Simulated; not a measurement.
## A computed series for PbTiO3: response to strain

The reference is PbTiO₃ in the cubic perovskite structure (space group Pm-3m, No. 221; a = 3.9665 Å). Axes: x, y, z lie along the cube axes.

Strains are applied to the cell and any free atomic positions relax; under biaxial strain the out-of-plane vector relaxes too.

All numbers come from PBE/PAW, without spin-orbit coupling, earlier PAW set.

Candidates:
(a) uniaxial strain ε_zz = −1.19 %
(b) biaxial strain +3.87 %, plane normal [110], relaxed out of plane
(c) isotropic strain +0.43 %
(d) isotropic strain −0.68 %

For the base:

```
Quantity   Result
--------  -------
Band gap  1.66 eV
```

**Question.** Order them by band gap, highest first.

**Answer.** (c) isotropic strain +0.43 % (1.68 eV), (d) isotropic strain −0.68 % (1.64 eV), (a) uniaxial strain ε_zz = −1.19 % (1.60 eV), (b) biaxial strain +3.87 %, plane normal [110], relaxed out of plane (1.50 eV)

Spin-orbit coupling, missing from the scalar runs, can matter with Pb. Whether these cells are dynamically stable was not tested. All final runs are without spin polarisation. Many cubic perovskites are stable only at high temperature; tilts and polar distortions were not tested. This is not the structure that PbTiO3 has at room temperature and ambient pressure.
